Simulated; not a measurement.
A self-consistent single point of a (001) slab of GaN (cut from a parent of space group no. 186; 8 atoms in the cell) with the unnamed code.

Level of theory: PBE, PAW files (plane waves; the unnamed code).

The change in words: vacuum of 10 angstrom (first run: 14 Å). Reference geometry:
```yaml
crystal:
  lattice:
    - [3.24568, 0.00000, 0.00000]
    - [-1.62284, 2.81084, 0.00000]
    - [0.00000, 0.00000, 22.51790]
  atoms:
    - { symbol: Ga, position: [0.00000, 0.00000, 0.65969] }
    - { symbol: Ga, position: [0.00000, 0.00000, 0.42708] }
    - { symbol: Ga, position: [0.66667, 0.33333, 0.54347] }
    - { symbol: Ga, position: [0.33333, 0.66667, 0.31086] }
    - { symbol: N, position: [0.00000, 0.00000, 0.57230] }
    - { symbol: N, position: [0.00000, 0.00000, 0.33970] }
    - { symbol: N, position: [0.66667, 0.33333, 0.45653] }
    - { symbol: N, position: [0.33333, 0.66667, 0.68914] }
```

Reference input (self-consistent single point, DFT, PBE, plane waves, PAW files): kpoints.mp_grid.grid = 8 8 1; hamiltonian.xc = pbe; hamiltonian.pseudopotentials = {kind: paw} (the program's default PAW files); scf.occupations.method = cold; scf.occupations.width = 0.0037 Ry. This run's input differs from it in these lines:

Unnamed-code input:
```diff
@@ -5,12 +5,12 @@
     - [-1.62284000, 2.81084200, 0.00000000]
-    - [0.00000000, 0.00000000, 22.51790000]
+    - [0.00000000, 0.00000000, 18.51789100]
   atoms:
-    - { symbol: Ga, position: [0.00000000, 0.00000000, 0.65969300] }
-    - { symbol: Ga, position: [0.00000000, 0.00000000, 0.42708200] }
-    - { symbol: Ga, position: [0.66666700, 0.33333300, 0.54347000] }
-    - { symbol: Ga, position: [0.33333300, 0.66666700, 0.31086400] }
-    - { symbol: N, position: [0.00000000, 0.00000000, 0.57230500] }
-    - { symbol: N, position: [0.00000000, 0.00000000, 0.33969900] }
-    - { symbol: N, position: [0.66666700, 0.33333300, 0.45652600] }
-    - { symbol: N, position: [0.33333300, 0.66666700, 0.68913600] }
+    - { symbol: Ga, position: [0.00000000, 0.00000000, 0.69418800] }
+    - { symbol: Ga, position: [0.00000000, 0.00000000, 0.41133100] }
+    - { symbol: Ga, position: [0.66666700, 0.33333300, 0.55286000] }
+    - { symbol: Ga, position: [0.33333300, 0.66666700, 0.27000900] }
+    - { symbol: N, position: [0.00000000, 0.00000000, 0.58792300] }
+    - { symbol: N, position: [0.00000000, 0.00000000, 0.30507300] }
+    - { symbol: N, position: [0.66666700, 0.33333300, 0.44713500] }
+    - { symbol: N, position: [0.33333300, 0.66666700, 0.72999100] }
 kpoints:
```

Output (repeated stretches shortened):

```
SCF iter   1: F=—  HF=-16677.839281 eV  |F-HF|=—  |Δ(HF+E_count)|=         —  Δρ=1.22e-1  dr2=5.04e1  ethr=3.10e-3  ⟨swp⟩=7.1  Hψ=1805  notcnv=0  defer=1
all-band conjugate gradients solve this SCF's bands
preconditioner: auto → Resta (q_TF=auto, 2.367 Å⁻¹)
SCF iter   2: F=—  HF=-16678.405615 eV  |F-HF|=—  |Δ(HF+E_count)|=   5.66e-1  S|Δr|=    0.00e0  Δρ=1.31e-1  dr2=4.03e2  ethr=3.10e-3  ⟨swp⟩=4.2  Hψ=1131  notcnv=0  defer=29  recentre
   [... lines left out ...]
SCF iter  19: F=—  HF=-16668.225361 eV  |F-HF|=—  |Δ(HF+E_count)|=   9.82e-7  S|Δr|=    0.00e0  Δρ=2.79e-5  dr2=1.81e-6  ethr=1.22e-8  ⟨swp⟩=2.0  Hψ=709  notcnv=0  defer=23
SCF iter  20: F=—  HF=-16668.225360 eV  |F-HF|=—  |Δ(HF+E_count)|=   5.20e-7  S|Δr|=    0.00e0  Δρ=1.24e-5  dr2=4.05e-7  ethr=2.52e-9  ⟨swp⟩=2.0  Hψ=664  notcnv=0  defer=23
SCF iter  21: F=-16668.225360 eV  HF=-16668.225360 eV  |F-HF|=1.69e-8  |Δ(HF+E_count)|=   1.14e-7  S|Δr|=    0.00e0  Δρ=5.86e-6  dr2=5.81e-8  ethr=1.39e-10  ⟨swp⟩=14.2  Hψ=2532  notcnv=0
SCF 1 converged in 21 iterations: F = -16668.225360 eV  dr2 = 5.81e-8
Stability not checked (fill_not_monotonic)
Free energy (F): -16668.225360 eV
Internal energy: -16668.223921 eV  (E = F + TS)
E sigma→0 (E₀):  -16668.224881 eV
Entropy (-TS):   -0.001440 eV (-0.180 meV/atom)
Fermi energy:    3.191917 eV
--- Forces (eV/Å), atoms counted from 1 ---
  atom   1  Ga     0.00000000     0.00000000     2.01456727
  atom   2  Ga     0.00000000    -0.00000000     1.25069705
  atom   3  Ga     0.00000000     0.00000000     0.95810182
  atom   4  Ga     0.00000000    -0.00000000     0.19133293
   [... lines left out ...]
  atom   8  N     -0.00000000     0.00000000    -1.37540931
--- Stress (GPa, compression-positive) ---
       -3.239282       0.000000      -0.000000
       -0.000000      -3.239282       0.000000
       -0.000000       0.000000       1.685954
  P = ⅓ Tr σ = -1.5975 GPa (-15.975 kbar)
  The stress holds the Pulay correction. Without it, at fixed plane waves, as pw.x and ABINIT print it: P = -1.7517 GPa
```

The run converged in 21 iterations. Against the reference run the free energy drops by 1.9 meV/atom and the largest force goes from 2.042 to 2.015 eV/Å.

The starting cell was generated: these elements placed on a structure prototype, without a prior relaxation; it need not be a known phase or ordering of this composition. The slab is cut from that crystal, and its faces are unrelaxed. Its lattice was rescaled in the plane by a random factor within 2.5 % of one. Spin polarisation is off, though cut faces can carry moments; the slab shows no gap. The two faces of this cut differ, and no dipole correction was used. Forces in this geometry exceed 1 eV/Å.
